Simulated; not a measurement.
Unnamed-code run on SnO₂ (R-3m, 3 atoms in the cell): self-consistent single point

Level of theory: LDA (PW92), PAW files made with PBE (plane waves; the unnamed code).

Input:

Unnamed-code input:
```yaml
# SnO2
crystal:
  lattice:
    - [1.61709500, 0.93363000, 4.80059300]
    - [-1.61709500, 0.93363000, 4.80059300]
    - [0.00000000, -1.86726000, 4.80059300]
  atoms:
    - { symbol: Sn, position_ang: [0.00000000, 0.00000000, 7.20088950] }
    - { symbol: O, position_ang: [-0.00000000, -0.00000000, 3.41565552] }
    - { symbol: O, position_ang: [0.00000000, 0.00000000, 10.98612348] }
kpoints:
  mp_grid: { grid: [12, 12, 12] }
hamiltonian:
  xc: lda
  pseudopotentials: { paw: { folder: ./paw }, kind: paw }
scf:
  occupations: { method: fermi_dirac, width: 0.01 eV }
output:
  forces: true
  eigenvalues: true
  stress: true
```

Log, with long lists cut:

```
WARN basis.ecutwfc = 420 eV, the default
WARN dft: RAYON_NUM_THREADS=1 ignored (pool sized by the plan → 1); use --threads N
basis.fft_grid_basis auto: the FFT boxes are laid along the combinations [[1, 0, -1], [0, 1, -1], [0, 0, 1]] of the cell's own vectors, 3.234, 3.234 and 5.151 …
Pseudopotentials: kind: paw
Pseudopotential: Sn, paw, valence charge 14
Pseudopotential: O, paw, valence charge 6
Crystal: 3 atoms, lattice volume = 43.487 Å³
Basis set: ecut = 420 eV, 863 PW (Γ), FFT grids on a1−a3, a2−a3, a3
Bands: 17, of which v1, the nominal top of the filled ones, is band 13 counted from 1 (12 counted from 0)
Symmetry: 12 space group operations
Space group: R-3m (ITA 166), of the structure as read, at distance tolerance 3.5e-5 Å
k-points: 189 of 1728
PAW frozen core: Sn, regenerated for the run's functional, and the local potential with it
PAW frozen core: O, regenerated for the run's functional, and the local potential with it
Initial density: superposition of atomic densities (chi_scale 0.1, normalization cell, long waves kept (reshape's long-wave potential 0.10 eV rms))
Initial wavefunctions: pseudopotential atomic-orbital guess
Eigensolver: davidson
Functional: x = slater, c = lda
SCF iter   1: F=—  HF=-6989.880251 eV  |F-HF|=—  |Δ(HF+E_count)|=         —  Δρ=5.41e-2  dr2=9.91e-1  ethr=3.10e-3  ⟨swp⟩=6.3  Hψ=18572  notcnv=0
all-band conjugate gradients solve this SCF's bands
preconditioner: auto → none
SCF iter   2: F=—  HF=-6989.581160 eV  |F-HF|=—  |Δ(HF+E_count)|=   2.99e-1  Δρ=2.49e-2  dr2=1.10e-1  ethr=3.10e-3  ⟨swp⟩=3.0  Hψ=7918  notcnv=0
SCF iter   3: F=—  HF=-6989.568279 eV  |F-HF|=—  |Δ(HF+E_count)|=   1.29e-2  Δρ=9.09e-3  dr2=3.55e-2  ethr=4.25e-4  ⟨swp⟩=2.2  Hψ=5116  notcnv=0
SCF iter   4: F=—  HF=-6989.561271 eV  |F-HF|=—  |Δ(HF+E_count)|=   7.01e-3  Δρ=3.83e-3  dr2=3.97e-3  ethr=1.37e-4  ⟨swp⟩=2.2  Hψ=5195  notcnv=0
SCF iter   5: F=—  HF=-6989.560425 eV  |F-HF|=—  |Δ(HF+E_count)|=   8.46e-4  Δρ=4.63e-4  dr2=4.66e-5  ethr=1.53e-5  ⟨swp⟩=2.0  Hψ=5428  notcnv=0
SCF iter   6: F=—  HF=-6989.560438 eV  |F-HF|=—  |Δ(HF+E_count)|=   1.29e-5  Δρ=7.10e-5  dr2=5.90e-7  ethr=1.79e-7  ⟨swp⟩=2.1  Hψ=4564  notcnv=0
SCF iter   7: F=-6989.560439 eV  HF=-6989.560439 eV  |F-HF|=6.58e-9  |Δ(HF+E_count)|=   2.87e-7  Δρ=8.87e-6  dr2=1.36e-8  ethr=3.85e-10  ⟨swp⟩=6.7  Hψ=16313  notcnv=0
SCF 1 converged in 7 iterations: F = -6989.560439 eV  dr2 = 1.36e-8
SCF converged after 7 iterations
Free energy (F): -6989.560439 eV
Harris-Foulkes:  -6989.560439 eV  (|F-HF|=6.58e-9)
Internal energy: -6989.560439 eV  (E = F + TS)
E sigma→0 (E₀):  -6989.560439 eV
Fermi energy:    6.639997 eV
--- Per-component energies (eV) ---
  E_band       = -140.226364
  E_kinetic    = 503.390967
  E_local      = -2135.543328  (includes V_loc(G=0)·N_el)
  E_nonlocal   = 257.876748
  E_hartree    = 956.141908
  E_xc         = -264.007417
  E_vxc        = -260.220036  (∫ρ·V_xc dr)
  E_paw        = -4531.551945  (= ΣΔE_a)
  E_vpaw       = -418.017481  (= ΣTr[D̂ρ^β])
  E_aug_tail   = 0.001832  (compensation charges beyond the density's cutoff)
  E_ewald      = -1776.487936
  E_core_change = 0.618734  (= ΣΔE_core)
  E_smearing   = -0.000000  (= −TS)
  E_closure    = -0.000000  (closes the sum)
  Σ components = -6989.560439   (vs F -6989.560439, Δ=0.00e0)
--- Forces (eV/Å), atoms counted from 1 ---
  atom   1  Sn     0.00000000     0.00000000     0.00000000
  atom   2  O      0.00000000     0.00000000    -0.69480164
  atom   3  O      0.00000000    -0.00000000     0.69480164
  max |Σ_I F_I| component: 2.22e-16 eV/Å
--- Stress (GPa, compression-positive) ---
      -10.280777       0.000000       0.000000
        0.000000     -10.280777       0.000000
        0.000000       0.000000      -7.498537
  P = ⅓ Tr σ = -9.3534 GPa (-93.534 kbar)
  The stress holds the Pulay correction. Without it, at fixed plane waves, as pw.x and ABINIT print it: P = -9.8216 GPa
--- Band table (eV; the first three rows and the last of 189) ---
  k-point 0: bands = ["-14.1360", "-13.9605", "-13.9605", "-13.7588", "-13.7588", "-11.9800", "-10.0804", "1.8151", "4.4477", "4.4477", "4.8433", "4.8433", "5.6136", "7.5082", "11.2480", "16.5019", "16.5019"]
  k-point 1: bands = ["-14.1114", "-14.0076", "-13.9452", "-13.7752", "-13.7597", "-11.9284", "-9.9811", "1.7344", "4.0126", "4.2559", "4.6628", "4.9323", "5.6627", "7.9622", "11.5290", "15.7451", "16.6519"]
  k-point 2: bands = ["-14.1760", "-14.0128", "-13.9066", "-13.8035", "-13.7589", "-11.7675", "-9.7298", "1.4093", "3.3226", "3.8800", "4.2286", "5.0357", "5.6823", "8.9097", "12.2080", "14.8197", "17.0388"]
  k-point 188: bands = ["-14.1368", "-13.9603", "-13.9603", "-13.7586", "-13.7586", "-11.8742", "-10.2294", "2.2111", "4.3843", "4.3843", "4.4248", "4.8933", "4.8933", "8.7932", "11.1907", "16.6771", "16.6771"]
```

The run converged in 7 iterations.

The starting cell comes from a database of computed structures (which also holds hypothetical and non-ambient phases and stackings), without a prior relaxation at this level. With a pressure of about -9 GPa the cell is away from its equilibrium volume at this level. The unnamed code's pressure includes its estimate of the finite-basis (Pulay) stress.
